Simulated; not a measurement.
Adsorption energy and surface dipole of O on the 1x1 (0001) surface of hexagonal WC (cut with top plane W), one in a 2x1 cell, started at the site 'bridge W-W (span 2.9 Å)', worked from the runs' numbers; total energies count from the potentials' own zero.

Host crystal: hexagonal WC, a metal or without a clear band gap (PBE).

Calculation: PBE (plane waves to 420 eV, PAW).

Set-up: 15 atoms, 8.4 Å thick at the start under the adsorbate (thin: gaps and levels are the slab's own); mesh 6x12x1; 0.1 eV smearing; dipole correction on; 6 atoms held, the rest relaxed; symmetry of the start imposed; no spin, no spin-orbit, no U, no dispersion correction. At the end it is bonded to 3 W. In PBE it is, or lies within 0.03 eV of, the lowest of the starts that converged.

| quantity | value |
|---|---|
| slab with the adsorbate | -85149.338 eV |
| clean slab, same cell and mesh | -84579.817 eV |
| reference, ½ O2(g) | -564.968 eV |
| area of the cell | 14.79 Å² |
| change of the step from the bottom to the top vacuum level | 0.499 eV |

Task: What is the adsorption energy against this reference?

Result: E(slab + adsorbate) − E(slab) − E(reference) = -4.55 eV, so in this state the adsorbate is more stable than in the reference, at a coverage of 6.76 a nm².

Task: What dipole does adsorption add to the slab along the outward normal (Helmholtz relation, ε₀ = 0.005526 e/(V·Å))?

Result: p = −ε₀·A·ΔV = -0.041 e·Å = -0.20 D; its negative end points to the vacuum, which raises the vacuum level.
